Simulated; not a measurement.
Consider interstitial O in tetragonal SrTiO3, charge state -2. The step: a concerted move, in which O travels most; the atom moves 1.23 Å along (-0.10, -0.12, -0.11) of the unit cell; the moving atom starts with neighbours O at 2.18, O at 2.40, O at 2.41; Sr at 2.33, Sr at 2.36; Ti at 1.96, Ti at 1.97 Å and ends with O at 2.21, O at 2.40, O at 2.45; 2 Sr at 2.33; Ti at 1.90, Ti at 2.05 Å. DFT values are from the program (plane-wave PAW, 420 eV unless said) in a cell of 80 host sites, spin-restricted, static, with no finite-size correction. The charge state is imposed; whether it is stable for some Fermi level was not computed. Sites that were not tried may lie lower. For the PBE band: the check of the saddle point's order was inconclusive.

```csv
Level,Forward barrier (eV),Cost of the band or of the saddle's single point
"CHGNet universal potential (has no charge state), its own band",0.37,-
"PBE, one k-point at (0.250, 0.250, 0.250), band relaxed",0.66,around 2.9 core-hours (rough)
"PBE, a 2×2×2 k-point mesh shifted by half a step, same geometries",0.67,very roughly 6 core-minutes
"r2SCAN at 500 eV, one k-point at (0.250, 0.250, 0.250), same geometries",0.68,roughly 3 core-minutes
```

The program is an electronic-structure code.
